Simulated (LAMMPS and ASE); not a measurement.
Interatomic potentials scored against PBE on 6 thermal frames of ZrO2 doped with Y, with vacancies, 94 atoms, from CHGNet MD at 1800 K and 0 GPa (started from the cubic fluorite crystal; a solid whose oxygen ions can hop through the vacancies while the cations stay near their sites).

Reference: DFT, PBE, plane waves, the unnamed code's default PAW set, run with the unnamed code at one k-point, whose own sampling error enters the misses (most for metals); rms force 1.39 eV/Å, static pressure -4.2 GPa, which carries the basis error of a finite cutoff. Potentials ran in LAMMPS and ASE. The frames were drawn by MD with CHGNet 0.3.0, so they lie where that potential goes, which can favour it. The MPtrj networks were trained on PBE and PBE+U, and their training set holds relaxations of crystals, many of these compositions among them. Potentials trained on another functional, or fitted to measurement, also carry the gap between that and the reference.

- ionic pair potential lewis1985a: classical MD, Buckingham potential of Lewis and Catlow, J. Phys. C 18, 1149 (1985), first set, used with rigid ions (no shells), PPPM sums, short-range terms cut at 10 Å, modified for these runs by an r^-4 repulsive force inside the short-range force's maximum
- SevenNet-l3i5: SevenNet-l3i5, trained on MPtrj
- CHGNet r2SCAN: CHGNet transfer-learned on r2SCAN data
- CHGNet 0.3.0: CHGNet 0.3.0, trained on MPtrj (PBE and PBE+U)
- SevenNet-0: SevenNet-0, trained on MPtrj

| potential | force RMSE (eV/Å) | RMSE over rms force | force correlation | relative energy RMSE (meV/atom) | static pressure miss (GPa) |
|---|---|---|---|---|---|
| SevenNet-l3i5 | 0.24 | 0.17 | 0.99 | 2.1 | +3.5 |
| CHGNet 0.3.0 | 0.25 | 0.18 | 0.98 | 3.5 | +2.7 |
| SevenNet-0 | 0.27 | 0.19 | 0.99 | 3.5 | +3.4 |
| CHGNet r2SCAN | 0.30 | 0.22 | 0.98 | 5.0 | -5.4 |
| ionic pair potential lewis1985a | 2.4 | 1.74 | 0.78 | 34 | -10.3 |

Caution: the potential ionic pair potential lewis1985a is fitted to static crystal properties with a polarisable anion, which is rigid here.
